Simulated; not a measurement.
Starting geometry of a relaxation of a model of amorphous Si51N54, as a machine-learned potential (CHGNet) left it. It is a model cell: composition and starting density were chosen by hand, and all elements were melted together. Formal charges leave 42 electrons over.

```
N18Si17
1.0
   10.55585     0.00000     0.00000
    0.00000    10.55585     0.00000
    0.00000     0.00000    10.55585
Si N
51 54
Direct
  0.68826   0.51507   0.69428
  0.16522   0.85585   0.80976
  0.61413   0.68838   0.09088
  0.11730   0.47042   0.01899
  0.78824   0.71947   0.89078
  0.30273   0.07963   0.15120
  0.60159   0.31227   0.48408
  0.27821   0.04380   0.64784
  0.67648   0.99755   0.03496
  0.50099   0.61143   0.52852
  0.76947   0.16497   0.28303
  0.70981   0.42233   0.24385
  0.82429   0.21455   0.01040
  0.42457   0.51381   0.70384
  0.96087   0.40182   0.58460
  0.82201   0.48465   0.95647
  0.31705   0.30043   0.98194
  0.01952   0.28647   0.42489
  0.93464   0.38484   0.21807
  0.99363   0.68125   0.28692
  0.22794   0.75691   0.56572
  0.67206   0.64960   0.29784
  0.66828   0.92279   0.40790
  0.76318   0.26144   0.72060
  0.97181   0.63570   0.69654
  0.83614   0.83681   0.20055
  0.21150   0.39186   0.26110
  0.54525   0.46168   0.11404
  0.94285   0.93405   0.98763
  0.56982   0.05433   0.63133
  0.72756   0.77958   0.62809
  0.19046   0.65585   0.37785
  0.44705   0.31133   0.22607
  0.44540   0.07950   0.39451
  0.43732   0.10561   0.87868
  0.57831   0.37637   0.91534
  0.01570   0.14092   0.65950
  0.86968   0.52186   0.37209
  0.17969   0.12262   0.39716
  0.41492   0.87289   0.00207
  0.99643   0.79395   0.47626
  0.91874   0.99668   0.48770
  0.32497   0.66719   0.93313
  0.01565   0.11151   0.16785
  0.43193   0.78793   0.38112
  0.31905   0.40477   0.48429
  0.20692   0.82451   0.18976
  0.12562   0.11912   0.90582
  0.20108   0.46006   0.75587
  0.79124   0.99394   0.76841
  0.04174   0.67362   0.94992
  0.45935   0.26508   0.89666
  0.19179   0.37359   0.90566
  0.69580   0.36339   0.61411
  0.50911   0.93418   0.35661
  0.07947   0.96292   0.90354
  0.46819   0.71898   0.01656
  0.97973   0.52246   0.95669
  0.30710   0.39651   0.64754
  0.64675   0.64157   0.60310
  0.71734   0.61211   0.98752
  0.07357   0.72074   0.79547
  0.42648   0.05488   0.72228
  0.28043   0.13173   0.97980
  0.19133   0.28731   0.39730
  0.20610   0.89957   0.65891
  0.91458   0.01146   0.66200
  0.91708   0.77481   0.97905
  0.16078   0.14396   0.73825
  0.32965   0.92412   0.12951
  0.30961   0.33690   0.14032
  0.00811   0.18293   0.01356
  0.68564   0.11564   0.72786
  0.64422   0.91224   0.57046
  0.25597   0.50687   0.36932
  0.92463   0.27147   0.69407
  0.68989   0.29249   0.34439
  0.88902   0.73359   0.59188
  0.41923   0.14810   0.24704
  0.82316   0.57486   0.78339
  0.39471   0.75099   0.54223
  0.16296   0.09552   0.23430
  0.72223   0.13537   0.12258
  0.30302   0.06764   0.48472
  0.30017   0.75122   0.29549
  0.56017   0.47924   0.79089
  0.06183   0.49834   0.67461
  0.54428   0.15529   0.50429
  0.74362   0.31810   0.88364
  0.93893   0.96404   0.15037
  0.18666   0.62458   0.02323
  0.08385   0.40916   0.16504
  0.52439   0.99667   0.96402
  0.74420   0.80290   0.33448
  0.78450   0.04592   0.39493
  0.30638   0.82591   0.88678
  0.82980   0.37078   0.09387
  0.81133   0.03100   0.92823
  0.31347   0.57548   0.80191
  0.53245   0.66205   0.37389
  0.69872   0.84948   0.09189
  0.48100   0.42037   0.46899
  0.73753   0.83483   0.78535
  0.93363   0.21791   0.26923
  0.03780   0.12219   0.48738
```

These are PBE, scalar-relativistic without spin-orbit coupling (plane waves to 420 eV, PAW) values and carry that method's errors. Sampling: the zone centre alone; Fermi-Dirac width 0.02 eV; no spin polarisation. The cell may change its volume, not its shape.

Neighbours within Si-Si 2.60 Å, Si-N 2.26 Å, N-N 1.70 Å count as bonded. Two cations that share two anions don't count as bonded, nor two that share one unless they lie closer than Si-Si 2.38 Å.

### Question
What does the relaxation do?

### Answer
The energy falls by 71 meV/atom in 34 steps, and the largest force component goes from 1.80 to 0.014 eV/Å. The run converged. The volume changes by +3.7 %, to 1219.9 Å³ (the energy change holds a step of up to some meV/atom where a fresh plane-wave basis is taken at the new cell). Stress components of up to 3.1 GPa stay. Mean coordination at one set of cut-offs (Si-Si bonds count too): Si 3.96 to 4.00, N 3.15 to 3.07. A later run seeded with moments lost them.

### Question
Which 6 atoms move most, and how (Å, apart from the cell's own change and a common shift)?

### Answer

| atom | dx | dy | dz |
|---|---|---|---|
| Si5 | -0.34 | 0.57 | 0.63 |
| Si47 | 0.12 | -0.63 | -0.54 |
| N81 | -0.48 | 0.59 | -0.12 |
| N58 | 0.19 | 0.55 | 0.50 |
| Si3 | -0.37 | -0.61 | -0.07 |
| N97 | 0.39 | 0.04 | -0.59 |
